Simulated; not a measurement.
Response to strain in TiAl

Take TiAl (space group P4/mmm, No. 123; a = 2.813 Å, c = 4.062 Å; relaxed with 0.1 eV smearing) as the base. Axes: x, y, z lie along a, b, c of the conventional cell.

Strains are applied to the cell and any free atomic positions relax.

Computed with r2SCAN, PAW, 500 eV (no spin-orbit coupling).

Candidates:
(a) uniaxial strain ε_zz = −2.50 %
(b) uniaxial strain ε_zz = −1.00 %
(c) uniaxial strain ε_zz = −1.50 %

Notes on the quantities. energy relative to the base: free energy F.

Question: Order them by energy relative to the base, lowest first.

Answer: (b) uniaxial strain ε_zz = −1.00 % (+0.9 meV/atom), (c) uniaxial strain ε_zz = −1.50 % (+2.1 meV/atom), (a) uniaxial strain ε_zz = −2.50 % (+5.9 meV/atom)

Stability against distortions was not tested. The final runs are not spin-polarised.
